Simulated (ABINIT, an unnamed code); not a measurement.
An ABINIT input for a self-consistent single point of LaCuSeO (P4/nmm, 8 atoms in the cell) (DFT, PBEsol, plane waves, PAW (JTH v2.0 PBE PAW, files made for PBE)):

```
# LaCuSeO, JTH v2.0 PBE PAW
pp_dirpath "./"
pseudos "La.GGA_PBE-JTH.xml, Cu.GGA_PBE-JTH.xml, Se.GGA_PBE-JTH.xml, O.GGA_PBE-JTH.xml"
acell 3*1.0
rprim
         7.5364545521    0.0000000000    0.0000000000
         0.0000000000    7.5364545521    0.0000000000
         0.0000000000    0.0000000000   16.3424441223
natom 8
ntypat 4
znucl 57 29 34 8
typat 1 1 2 2 3 3 4 4
xred
         0.0000000000    0.5000000000    0.8599800000
         0.5000000000    0.0000000000    0.1400200000
         0.5000000000    0.5000000000    0.5000000000
         0.0000000000    0.0000000000    0.5000000000
         0.0000000000    0.5000000000    0.3307900000
         0.5000000000    0.0000000000    0.6692100000
         0.5000000000    0.5000000000    0.0000000000
         0.0000000000    0.0000000000    0.0000000000
ecut 30
pawecutdg 60
pawxcdev 0
ixc -116133
occopt 1
nband 45
kptopt 1
ngkpt 5 5 3
nshiftk 1
shiftk 0 0 0
nstep 100
tolvrs 1.0e-10
diemac 9
prtwf 0
prtden 0
```

**Question.** Write the same calculation as an input for the unnamed code.

**Answer.** This is the input that was run; spellings and numerical settings could be chosen otherwise.

Unnamed-code input:
```yaml
crystal:
  lattice:
    - [3.988120, 0.000000, 0.000000]
    - [0.000000, 3.988120, 0.000000]
    - [0.000000, 0.000000, 8.648049]
  atoms:
    - { symbol: La, position_ang: [0.000000, 1.994060, 7.437149] }
    - { symbol: La, position_ang: [1.994060, 0.000000, 1.210900] }
    - { symbol: Cu, position_ang: [1.994060, 1.994060, 4.324025] }
    - { symbol: Cu, position_ang: [0.000000, 0.000000, 4.324025] }
    - { symbol: Se, position_ang: [0.000000, 1.994060, 2.860688] }
    - { symbol: Se, position_ang: [1.994060, 0.000000, 5.787361] }
    - { symbol: O, position_ang: [1.994060, 1.994060, 0.000000] }
    - { symbol: O, position_ang: [0.000000, 0.000000, 0.000000] }
kpoints:
  mp_grid: { grid: [5, 5, 3] }
hamiltonian:
  xc: pbesol
  pseudopotentials: { kind: paw }
scf:
  occupations: { method: fixed }
output:
  forces: true
  eigenvalues: true
  stress: true
```

Basis settings and potentials, where a program has them, do not carry over. This input uses DFT, PBEsol, plane waves, PAW files made with PBE.

The starting cell comes from a database of computed structures (which also holds hypothetical and non-ambient phases and stackings), without a prior relaxation at this level. For this run, on top of that: lattice scaled by 0.98.
